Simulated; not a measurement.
Si vacancy + C vacancy in 4H silicon carbide: one set of geometries, relaxed with PBE, evaluated (PAW, plane waves to 420 eV, 500 eV under r2SCAN) with PBE, r2SCAN.

Set-up: 96-site cell; 2×2×2 shifted k-points; start: the Si(k) site; C(h) 1.89 Å away; charged states image-corrected; corrections pass 1 eV, so highly charged states may be off by several tenths; relaxed from one start, so a lower configuration may exist; flagged in the runs: a host whose relaxation on this sampling wasn't shown to rest.

| quantity | PBE | r2SCAN |
|---|---|---|
| host gap (eV) | 2.23 | ? |
| largest moment on one atom at charge +1 (μB) | 0.33 | ? |
| largest moment on one atom at charge −1 (μB) | 0.18 | ? |

**Question.** Given the lower rungs, what does r2SCAN give?

**Answer.** 
- host gap (eV), r2SCAN: 2.59
- largest moment on one atom at charge +1 (μB), r2SCAN: 0.39
- largest moment on one atom at charge −1 (μB), r2SCAN: 0.21

The program is a first-principles code.
